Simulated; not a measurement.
# Amorphous Si30N45Ta3

Preparation: random packing, a CHGNet melt and quench, and a DFT relaxation. N atoms were pushed apart under 1.9 Å during the dynamics, to hinder bonds among them. The hot cell started wider than the set density and was brought back towards it in steps. It is the lowest in DFT energy of 2 quenches. It is a model cell: composition and starting density were chosen by hand, and all elements were melted together. No dispersion term was used.

Methods: PBE, scalar-relativistic without spin-orbit coupling; r2SCAN, scalar-relativistic without spin-orbit coupling; HSE06, scalar-relativistic without spin-orbit coupling. Geometry, pressure, stress and energy are those of the PBE run. Its sampling: a 2×2×2 Γ-centred mesh; Fermi-Dirac width 0.02 eV; no spin polarisation. Other functionals are single points at the zone centre (r2SCAN at 500 eV; exact exchange cut at the cell's faces), free to take moments where seeds were set. At PBE the levels at the filled edge of the gap are localised (band-tail or defect states), and the nearest spread-out levels lie 2.4 eV apart at the zone centre.

| Item | Value |
|---|---|
| Number of atoms in the cell | 78 |
| Density (held, not predicted) | 3.78 g/cm³ |
| Volume per atom | 11.36 Å^3 |
| Pressure on a 2×2×2 Γ-centred mesh | -1.42 GPa |
| Largest force and stress component on that mesh (the relaxation ran on the zone centre alone) | 0.16 eV/Å and 1.5 GPa |
| Energy relative to beta Si3N4 + Ta3N5 (Cmcm) (lowest mix at this level among the phases computed, not always the ambient ones) | 0.324 eV/atom |
| Level gap on a 2×2×2 Γ-centred mesh (PBE) | 2.06 eV |
| Level gap at the zone centre (PBE) | 2.09 eV |
| Level gap at the zone centre (r2SCAN) | 2.43 eV |
| Level gap at the zone centre (HSE06) | 3.28 eV |

Cut-offs for bonds: Si-Si 2.60 Å, Si-N 2.14 Å, Si-Ta 2.78 Å, N-N 1.70 Å, N-Ta 2.65 Å, Ta-Ta 3.12 Å. Two cations that share two anions don't count as bonded, nor two that share one unless they lie closer than Si-Si 2.38 Å, Si-Ta 2.71 Å, Ta-Ta 3.04 Å.

```json
{
  "Mean coordination of Si by anions": "4.03 (29 with 4, 1 with 5)",
  "Mean coordination of N": "3.02 (1 with 2, 42 with 3, 2 with 4)",
  "Mean coordination of Ta by anions": "5.00 (1 with 4, 1 with 5, 1 with 6)",
  "Mean Si-N bond": "1.773 Å (spread 0.063 Å, 121 counted)",
  "Mean N-Ta bond": "2.073 Å (spread 0.160 Å, 15 counted)"
}
```

Its density started from a set value of 3.78 g/cm³. Cooling (nominally 380 K/ps over its main leg) ran many orders faster than in experiment, which tends to leave more defects and strain. Values belong to this one cell and scatter from quench to quench. The volume was held where the preparation left it and the shape relaxed, at a PBE pressure of -1.4 GPa (tension). Stress components on the final sampling reach 1.5 GPa. On a 2×2×2 Γ-centred mesh force components of up to 0.16 eV/Å stay, since the relaxation ran on the zone centre alone.
